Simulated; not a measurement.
Starting structure for S on the 1x1 (100) surface of rock-salt TiN (cut with top plane N + Ti), one in a 2x2 cell, started at the site 'top Ti'.

Host crystal: rock-salt TiN, a metal or without a clear band gap (PBE).

```yaml
crystal:
  lattice:
    - [6.00603, 0.00000, 0.00000]
    - [0.00000, 6.00603, 0.00000]
    - [0.00000, 0.00000, 25.50000]
  atoms:
    - { symbol: N, position: [0.00000, 0.00000, 0.37332] }
    - { symbol: N, position: [0.00000, 0.50000, 0.37332] }
    - { symbol: N, position: [0.50000, 0.00000, 0.37332] }
    - { symbol: N, position: [0.50000, 0.50000, 0.37332] }
    - { symbol: Ti, position: [0.25000, 0.25000, 0.37990] }
    - { symbol: Ti, position: [0.25000, 0.75000, 0.37990] }
    - { symbol: Ti, position: [0.75000, 0.25000, 0.37990] }
    - { symbol: Ti, position: [0.75000, 0.75000, 0.37990] }
    - { symbol: N, position: [0.25000, 0.25000, 0.45741] }
    - { symbol: N, position: [0.25000, 0.75000, 0.45741] }
    - { symbol: N, position: [0.75000, 0.25000, 0.45741] }
    - { symbol: N, position: [0.75000, 0.75000, 0.45741] }
    - { symbol: Ti, position: [0.00000, 0.00000, 0.45964] }
    - { symbol: Ti, position: [0.00000, 0.50000, 0.45964] }
    - { symbol: Ti, position: [0.50000, 0.00000, 0.45964] }
    - { symbol: Ti, position: [0.50000, 0.50000, 0.45964] }
    - { symbol: N, position: [0.00000, 0.00000, 0.54259] }
    - { symbol: N, position: [0.00000, 0.50000, 0.54259] }
    - { symbol: N, position: [0.50000, 0.00000, 0.54259] }
    - { symbol: N, position: [0.50000, 0.50000, 0.54259] }
    - { symbol: Ti, position: [0.25000, 0.25000, 0.54036] }
    - { symbol: Ti, position: [0.25000, 0.75000, 0.54036] }
    - { symbol: Ti, position: [0.75000, 0.25000, 0.54036] }
    - { symbol: Ti, position: [0.75000, 0.75000, 0.54036] }
    - { symbol: N, position: [0.25000, 0.25000, 0.62668] }
    - { symbol: N, position: [0.25000, 0.75000, 0.62668] }
    - { symbol: N, position: [0.75000, 0.25000, 0.62668] }
    - { symbol: N, position: [0.75000, 0.75000, 0.62668] }
    - { symbol: Ti, position: [0.00000, 0.00000, 0.62010] }
    - { symbol: Ti, position: [0.00000, 0.50000, 0.62010] }
    - { symbol: Ti, position: [0.50000, 0.00000, 0.62010] }
    - { symbol: Ti, position: [0.50000, 0.50000, 0.62010] }
    - { symbol: S, position: [0.00000, 0.00000, 0.72708] }
```

Calculation: PBE (plane waves to 420 eV, PAW).

Model: 33-atom slab, 6.5 Å thick at the start under the adsorbate (thin: gaps and levels are the slab's own), 5x5x1 mesh, Fermi-Dirac 0.1 eV, dipole correction, 16 atoms held, the rest relaxed; start symmetry kept, larger cells not searched; spin-polarised, no spin-orbit, no U, no dispersion correction. Held atoms (counted from 1): 1, 2, 3, 4, 5, 6, 7, 8, 9, 10, 11, 12, 13, 14, 15, 16.

Question: Which atoms move most when this structure relaxes, how far, and what energy is gained?

Answer: the energy falls by 1.76 eV. The run ends with a moment of 0.0 μB a cell. At the end it is bonded to Ti. In PBE it is, or lies within 0.03 eV of, the lowest of the starts that converged. Moves over a fifth of the largest (Å, atoms counted from 1):

```json
[
 {"atom": "Ti29", "Δx": "0.00", "Δy": "0.00", "Δz": "0.55"}
]
```

Path of the relaxation:

```csv
step,E − E_final (eV),largest force component (eV/Å)
1,1.761,3.747
2,0.922,3.865
3,0.355,2.021
4,0.075,0.681
5,0.011,0.298
6,0.000,0.035
7,0.000,0.016
```
